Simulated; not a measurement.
Functionals compared on a constructed model of the (110) surface of bcc Fe, ferromagnetic, with a pseudomorphic layer of Mn in the host's stacking, its moments started and ending antiparallel to those of the Fe (bottom of the slab: a bare face, its two planes held), in the program (plane waves, PAW). The structure was relaxed with PBE; the other rows are single points on it. Cutoff 420 eV.

Slab: 7 atoms, 12.5 Å thick at the start; k 16x16x1, smearing 0.1 eV, dipole-corrected; 2 atoms held, the rest relaxed; start symmetry kept, larger cells not searched; spin-polarised, ending with about 11.8 μB a cell; orders that need a larger cell were not tried, no spin-orbit, no U. It is one candidate, not shown to be the stable structure of the face. These notes are the PBE run's.

| functional | work function of the top face (eV) | magnetic moment of the cell (μB) | rough cost of the single point |
|---|---|---|---|
| PBE | 4.81 | 11.76 | – |
| RPBE | … | 11.74 | very roughly 4 core-minutes |

What belongs in the gaps?


- RPBE, work function of the top face (eV): 4.54

The program is a quantum-chemistry and plane-wave code.
